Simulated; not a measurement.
Consider BAsO4 (space group I-4, No. 82; a = 4.511 Å, c = 6.799 Å).

Now apply this change: a hydrostatic pressure of 10 GPa.

Levels (PAW): PBEsol (420 eV, no spin-orbit coupling); HSE06 (420 eV, no SOC).

The geometry is relaxed with PBEsol.

| Item | Result |
|---|---|
| PBEsol lowest conduction level above the VBM at special points | Γ 4.68 eV; X 5.92 eV; N 5.95 eV |

With HSE06 at the same geometry, the lowest conduction level above the VBM at special points becomes Γ 6.82 eV; X 8.20 eV; N 8.24 eV (PBEsol: Γ 4.68 eV; X 5.92 eV; N 5.95 eV).

Single points use the geometry relaxed with PBEsol. The hybrid gap comes from the SCF mesh plus the semilocal run's edge points and a few special points and is an upper bound. The levels and masses belong to the bands next to the band gap. Load acts through the strain it causes; cell and atoms are relaxed under it. Whether these cells are dynamically stable was not tested. No other phases were tried under pressure.
